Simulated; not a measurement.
A run of Tl (5 GPa uniaxial tension along x) with PBEsol/PAW, no spin-orbit coupling.

Input:
```yaml
crystal:
  lattice:
    - [3.4582601497, 0, 0]
    - [-1.7291300749, 2.9949411426, 0]
    - [0, 0, 5.5233900262]
  atoms:
    - { symbol: Tl, position: [0.3333333333, 0.6666666667, 0.75] }
    - { symbol: Tl, position: [0.6666666667, 0.3333333333, 0.25] }
basis: { ecutwfc: 420, ecutrho_ratio: 4, xc_grid: 2, fft_grid_basis: typed }
kpoints: { mp_grid: { grid: [15, 15, 9] } }
hamiltonian:
  xc: pbesol
  dispersion: none
  pseudopotentials: { kind: paw }
scf: { occupations: { method: fermi_dirac, width: 0.05 } }
relax: { f_tol: 0.005, max_steps: 50, cell: { stress_tol: 0.01, sigma_target: [-5, 0, 0, 0, 0, 0] } }
output: { forces: true, stress: true }
checkpoint: { write: state.ck, write_every: 1000 }
```

Last progress lines:
```
SCF iter   5: F=-22590.923137 eV  HF=-22590.923137 eV  |F-HF|=1.20e-8  |Δ(HF+E_count)|=   2.20e-7  Δρ=7.03e-6  dr2=5.78e-8  ethr=7.69e-10  ⟨swp⟩=4.0  Hψ=19113  notcnv=0
SCF iter   1: F=—  HF=-22590.880819 eV  |F-HF|=—  |Δ(HF+E_count)|=         —  Δρ=3.98e-4  dr2=1.81e-4  ethr=7.94e-7  ⟨swp⟩=2.1  Hψ=36778  notcnv=0
SCF iter   2: F=—  HF=-22590.880802 eV  |F-HF|=—  |Δ(HF+E_count)|=   1.67e-5  Δρ=2.58e-4  dr2=9.90e-5  ethr=6.96e-7  ⟨swp⟩=1.0  Hψ=5440  notcnv=0
SCF iter   3: F=—  HF=-22590.880779 eV  |F-HF|=—  |Δ(HF+E_count)|=   2.37e-5  Δρ=5.47e-5  dr2=5.58e-6  ethr=3.81e-7  ⟨swp⟩=1.9  Hψ=6039  notcnv=0
SCF iter   4: F=—  HF=-22590.880778 eV  |F-HF|=—  |Δ(HF+E_count)|=   3.90e-7  Δρ=1.98e-5  dr2=3.14e-7  ethr=2.15e-8  ⟨swp⟩=2.1  Hψ=6829  notcnv=0
SCF iter   5: F=-22590.880779 eV  HF=-22590.880779 eV  |F-HF|=1.12e-8  |Δ(HF+E_count)|=   2.72e-7  Δρ=4.46e-6  dr2=1.50e-8  ethr=7.69e-10  ⟨swp⟩=4.0  Hψ=19000  notcnv=0
SCF iter   1: F=—  HF=-22590.837116 eV  |F-HF|=—  |Δ(HF+E_count)|=         —  Δρ=3.98e-4  dr2=1.31e-4  ethr=6.21e-7  ⟨swp⟩=2.3  Hψ=36218  notcnv=0
SCF iter   2: F=—  HF=-22590.837089 eV  |F-HF|=—  |Δ(HF+E_count)|=   2.73e-5  Δρ=1.77e-4  dr2=1.53e-5  ethr=5.03e-7  ⟨swp⟩=1.5  Hψ=5704  notcnv=0
SCF iter   3: F=—  HF=-22590.837090 eV  |F-HF|=—  |Δ(HF+E_count)|=   8.60e-7  Δρ=2.89e-5  dr2=3.83e-7  ethr=5.89e-8  ⟨swp⟩=2.8  Hψ=9190  notcnv=0
SCF iter   4: F=—  HF=-22590.837091 eV  |F-HF|=—  |Δ(HF+E_count)|=   7.39e-7  Δρ=7.55e-6  dr2=2.47e-8  ethr=1.47e-9  ⟨swp⟩=2.0  Hψ=9500  notcnv=0
SCF iter   5: F=—  HF=-22590.837091 eV  |F-HF|=—  |Δ(HF+E_count)|=   1.07e-8  Δρ=1.42e-6  dr2=6.76e-10  ethr=9.49e-11  ⟨swp⟩=2.0  Hψ=9614  notcnv=0
SCF iter   6: F=—  HF=-22590.837091 eV  |F-HF|=—  |Δ(HF+E_count)|=  8.40e-10  Δρ=2.29e-7  dr2=8.80e-11  ethr=2.60e-12  ⟨swp⟩=2.9  Hψ=9526  notcnv=0
SCF iter   7: F=—  HF=-22590.837091 eV  |F-HF|=—  |Δ(HF+E_count)|=  1.09e-11  Δρ=7.76e-8  dr2=9.51e-12  ethr=3.38e-13 (applied; sched 1.00e-12)  ⟨swp⟩=2.0  Hψ=9618  notcnv=0
SCF iter   8: F=-22590.837091 eV  HF=-22590.837091 eV  |F-HF|=1.46e-11  |Δ(HF+E_count)|=  7.28e-12  Δρ=2.15e-8  dr2=1.87e-13  ethr=1.00e-12  ⟨swp⟩=3.2  Hψ=24141  notcnv=0
```

### Question
Can its results be used?

### Answer
Convergence was not reached. The program's message: variable-cell relaxation did not converge after 50 `relax_step` rows, as none of its last 3 fresh-basis SCF(s) at a relaxed cell met both thresholds with a finite energy. The last misses `relax.cell.stress_tol`: largest allowed force component 2.92e-5 eV/Å (`relax.f_tol` 5.00e-3 eV/Å), stress off the target on the free part of the cell 9.31e-1 GPa (`relax.cell.stress_tol` 1.00e-2 GPa). So the forces had met their threshold, but the cell's stress had not. No energy, gap or geometry from it is taken as a result.

sigma_target is in GPa, compression positive, in the order xx, yy, zz, yz, xz, xy. Relaxations keep the symmetry that start and load share; stability was not tested.
